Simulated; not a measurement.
## BN: P on a N site

Consider a 16-atom supercell of BN in the wurtzite structure (space group P6_3mc, No. 186; a = 2.554 Å, c = 4.224 Å) at its relaxed geometry.

The change: a neutral P on a N site, atoms relaxed at fixed cell, starting from a slightly rattled geometry.

All numbers come from an electronic-structure code, PBE, PAW, cutoff 420 eV, spin-orbit coupling left out, earlier PAW set. Settings: 8×8×8 k-points, 0.01 eV Fermi–Dirac smearing.

| quantity | base | changed | shift |
|---|---|---|---|
| pressure | 0.0 GPa | 44.1 GPa | +44.1 GPa |
| largest displacement of a host atom from its site in the perfect cell | – | 0.23 Å | – |
| mean distance from the defect site to its nearest host atoms | 157 pm | 175 pm | +18 pm |

Final structure:

```xyz
16
Lattice="5.1082 0.0000 0.0000 -2.5541 4.4238 0.0000 2.5541 4.4238 4.2239" Properties=species:S:1:pos:R:3 pbc="T T T"
B      3.8350     5.1533     4.4377
B      2.5542     7.3630     4.2068
B      6.3892     5.1576     4.2067
B      5.1159     7.3630     4.2068
B      2.4232     5.9686     2.0633
B      3.8349     3.5229     2.0635
B      0.1389     5.9684     2.0633
B      1.2809     3.6786     2.0968
P      3.8351     5.1533     2.6713
N      5.1125     2.9417     2.6414
N      1.2811     5.1526     2.6413
N      2.5574     2.9416     2.6414
N     -0.0375     1.4907     0.5394
N     -1.2732     3.6308     0.5395
N      2.5995     1.4907     0.5393
N      1.2810     3.6787     0.5169
```

Cost of the whole job for the changed cell (relaxation, final SCF and bands): about 15 core-minutes (a rough figure).

The magnetic state is the one reached from the starting moments; the real material's order can differ, and small cells can't hold many antiferromagnetic ones. In so small a cell the defect repeats every few ångströms: this is an ordered compound, not a dilute defect. Starting moments died away, wholly or in part, for P on a N site; another magnetic solution may exist. The defect cell is spin-polarised and ends with 0.0 μB.
